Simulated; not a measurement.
AlN, point defects

The reference is a 24-atom supercell of AlN in the wurtzite structure (space group P6_3mc, No. 186; a = 3.130 Å, c = 5.017 Å) at its relaxed geometry.

One neutral defect a cell, atoms relaxed at fixed cell. The interstitials started in the open channel along c, and no other site was tried. The N interstitial stayed a single atom there and did not form the split interstitial (two N atoms sharing one N site), which is the lower-energy form in nitrides such as AlN.

Level of theory: DFT with PBE, PAW potentials and a 420 eV plane-wave cutoff, no SOC, earlier PAW set.

| variant | gap of the supercell | total moment of the cell | largest displacement of a host atom from its site in the perfect cell | pressure |
|---|---|---|---|---|
| perfect supercell | 4.04 eV | – | – | 0.0 GPa |
| H interstitial (started 1.84 Å from the nearest host atom) | 0.20 eV | 1.0 μB | 0.04 Å | 1.7 GPa |
| Sb on a N site | 1.29 eV | 0.0 μB | 0.75 Å | 19.1 GPa |
| Al vacancy | 0.06 eV | 3.0 μB | 0.22 Å | 3.1 GPa |
| Ga on a Al site, symmetric start | 3.85 eV | 0.0 μB | 0.06 Å | 1.7 GPa |
| N interstitial (started 1.84 Å from the nearest host atom) | ? | 3.0 μB | ? | ? |

Task: Complete the table.

Result: 
- N interstitial (started 1.84 Å from the nearest host atom), gap of the supercell: 0.21 eV
- N interstitial (started 1.84 Å from the nearest host atom), largest displacement of a host atom from its site in the perfect cell: 0.11 Å
- N interstitial (started 1.84 Å from the nearest host atom), pressure: 6.7 GPa

AlN itself is non-magnetic; other spin states of the defects were not ruled out. The cell is small, so the values are those of an ordered compound at a high defect concentration; dilute-limit values will differ. Ga on a Al site started with all atoms on the perfect crystal's sites, and its relaxed supercell has no symmetry left (P1); the other defects started slightly shaken. Spin-orbit coupling, missing from the scalar runs, can matter with Sb. Sb on a N site and Ga on a Al site have as many valence electrons as the atoms they replace, so their starting moments died away to a closed shell. Where the two band edges lie in opposite spin channels, the gap is a spin-flip gap.
